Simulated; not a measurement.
Start of a relaxation of (Cd,Mg)Se alloy cell CdMgSe2 (wurtzite start), prepared with a machine-learned potential:

```
CELL_PARAMETERS angstrom
      8.66159    -0.00011    -0.00021
     -0.00010     7.50231     0.00012
     -0.00017     0.00011     7.07612
ATOMIC_POSITIONS crystal
  Mg 0.99627 0.33571 0.00478
  Cd 0.50285 0.33117 0.00372
  Cd 0.24699 0.83160 0.00332
  Cd 0.75303 0.83542 0.00540
  Cd 0.24713 0.16829 0.49538
  Mg 0.75380 0.16589 0.49982
  Mg 0.50334 0.66809 0.49660
  Mg 0.99653 0.66347 0.49922
  Se 0.99423 0.33709 0.37205
  Se 0.50606 0.33558 0.38190
  Se 0.24889 0.82561 0.38197
  Se 0.75152 0.83516 0.38215
  Se 0.24353 0.17130 0.87747
  Se 0.75596 0.16925 0.86886
  Se 0.50117 0.66762 0.86661
  Se 0.99870 0.65875 0.86873
```

Calculation: PBE (plane waves to 420 eV, PAW). Spin–orbit coupling is left out. Its k-point mesh 3×4×4, Fermi–Dirac width 0.01 eV.

Held fixed: nothing of the cell; free forces relaxed under 0.03 eV/Å.

Question: What does it relax into, and how much energy is released?

Answer: The energy falls by 0.030 eV, and the end has space group P1.

```
CELL_PARAMETERS angstrom
      8.63364    -0.00134    -0.00059
     -0.00116     7.47346     0.00020
     -0.00048     0.00019     7.01916
ATOMIC_POSITIONS crystal
  Mg 0.99810 0.33429 0.00145
  Cd 0.50214 0.33319 0.00085
  Cd 0.24800 0.83130 0.00127
  Cd 0.75243 0.83425 0.00196
  Cd 0.24811 0.16767 0.49871
  Mg 0.75169 0.16649 0.49859
  Mg 0.50179 0.66793 0.49714
  Mg 0.99777 0.66484 0.49822
  Se 0.99338 0.33728 0.37157
  Se 0.50599 0.33656 0.38299
  Se 0.24905 0.82490 0.38333
  Se 0.75069 0.83488 0.38467
  Se 0.24403 0.17050 0.88137
  Se 0.75660 0.16986 0.86937
  Se 0.50088 0.66852 0.86758
  Se 0.99936 0.65753 0.86892
```
